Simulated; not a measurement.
Surface energy of the (311) surface of fcc Pb in its 1x1 cell, outermost plane spacing 1.52 Å in the ideal cut, worked from total energies, which count from the potentials' own zero.

Computed with PBE (plane waves to 420 eV, PAW).

Slab: 8 atoms, 10.6 Å thick at the start; k 11x7x1, smearing 0.1 eV, dipole-corrected; all atoms relaxed; held to the part of the start's symmetry that mesh and held atoms allow; no spin, no spin-orbit, no U.

```tsv
quantity	value
slab, Pb8	-95250.4184 eV
bulk cell, Pb, on the slab's in-plane mesh	-11906.4148 eV
area of one face	21.051 Å²
```

Task: What surface energy follows, as the mean over the slab's two faces?

Result: the slab holds N = 8 bulk cells, so E(slab) − N·E(bulk) = 0.900 eV. Divided by 2A = 42.10 Å² this is 21.4 meV/Å², and with 1 eV/Å² = 16.02 J/m², γ = 0.34 J/m².
